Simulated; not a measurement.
Start from BaTiO$_{3}$ in the cubic perovskite structure (space group Pm-3m, No. 221; a = 3.935 Å).

The values are results of LDA (PAW; 420 eV plane waves; no SOC), not measurements.

One change was made to it. Results:

The smallest direct gap grows by 0.01 eV to 1.88 eV; the lattice parameter a drops by 0.032 Å to 3.903 Å; the band gap increases by 0.046 eV to 1.87 eV.

Problem. What was done to the base?
A. pressure −1 GPa
B. pressure 0.7 GPa
C. pressure 0.3 GPa
D. pressure 5 GPa

Solution. D, pressure 5 GPa. For comparison, the lattice parameter a in the other runs: pressure 0.7 GPa gives 3.930 Å; pressure −1 GPa gives 3.941 Å; pressure 0.3 GPa gives 3.933 Å.

Load acts through the strain it causes; cell and atoms are relaxed under it. Whether these cells are dynamically stable was not tested. No other phases were tried under pressure. The final runs are not spin-polarised. Many cubic perovskites are stable only at high temperature; tilts and polar distortions were not tested. This is not the structure that BaTiO3 has at room temperature and ambient pressure.
